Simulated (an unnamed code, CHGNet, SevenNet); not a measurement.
WTe2 (P6₃/mmc, No. 194, 6 atoms in the cell; start mp-1019322; a measured phase of this formula has another space group): properties by level of theory

| level (code) | equilibrium lattice constant a (Å) | lattice parameter c (Å) |
|---|---|---|
| CHGNet 0.3.0 | 3.570 | 14.863 |
| SevenNet-0 | 3.559 | 15.023 |
| SevenNet-l3i5 | 3.561 | 15.132 |
| PBE (unnamed code) | 3.559 | 15.387 |
| PBEsol (unnamed code) | [?] | 14.067 |

Some entries are withheld; supply them.


- PBEsol (unnamed code), equilibrium lattice constant a (Å): 3.497

Caveats: the relaxation could not lower the start's symmetry, so the cell can be a saddle point above a distorted one (CHGNet 0.3.0, SevenNet-0, SevenNet-l3i5, PBE, PBEsol). The unnamed code's density-functional and Hartree–Fock values are scalar-relativistic unless marked +SOC, with PAW data made under PBE.

The computed numbers hold no vibrational or temperature effects.

A start named mp-… is a Materials Project structure, which need not be a measured phase.
